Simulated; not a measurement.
V_Te in hexagonal Ge2Sb2Te5 (Kooi stacking)

Calculation: PBE-D3(BJ), PAW (plane waves to 420 eV). Set-up: 81-site cell; 2×2×2 Γ-centred k-points; start: the Te(2) site; no spin–orbit coupling; the host's gap is only about 0.11 eV with this functional (on a 12×12×2 k-mesh of its unit cell); not converged in cell size.

Neighbours after relaxation, in Å: of the emptied site: Sb 2.63, Sb 2.75, Ge 3.07, Ge 3.07, Ge 3.08, Sb 3.16.

```
charge         moment (μB)  point group  largest move off a lattice site (Å)
------  ------------------  -----------  -----------------------------------
0       not spin-polarised           C1                                 0.57
```

Point groups are those of the whole cell at tolerances of 0.03 and 0.1 Å ("near" where only the looser one holds); none is given for unsettled states.

All states together cost about 4 core-hours (a rough figure).
